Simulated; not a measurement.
# Band offsets of CdTe against MgTe

Offsets in eV, CdTe less MgTe, by the potential line-up in superlattices of n layers of MgTe and m of CdTe; unequal periods and cells without a usable line-up are left out; lattices are PBE's; HSE06 edges stand on the PBE line-up; where a layer carries a field, the mean of both interfaces. Materials are held in the type named, stable or not.

Methods: PBE (plane waves to 420 eV, PAW); HSE06 (plane waves to 420 eV, PAW). Geometries and values that name no level are of the first. Scalar-relativistic, without spin–orbit coupling; with elements this heavy it can move edges by tenths of an eV. HSE06 ran on meshes of its own (6×6×3); its edges and gaps are taken over the mesh and over extra points off it, mostly where PBE has its edges.

| type and plane | in-plane lattice | n/m | interfaces | ΔEv PBE | ΔEc PBE | ΔEv HSE06 | ΔEc HSE06 |
|---|---|---|---|---|---|---|---|
| (1) wurtzite (0001) | CdTe | 6/6 | plain | +0.45 | – | +0.50 | -1.10 |
| (2) wurtzite (0001) | MgTe | 6/6 | plain | +0.61 | – | (withheld) | -1.09 |
| (3) wurtzite (10-10) | CdTe | 4/4 | plain | +0.47 | – | – | – |
| (4) wurtzite (10-10) | MgTe | 4/4 | plain | +0.61 | – | – | – |

Q: Complete the blanks.

A: 
- (2) wurtzite (0001), ΔEv HSE06: +0.67
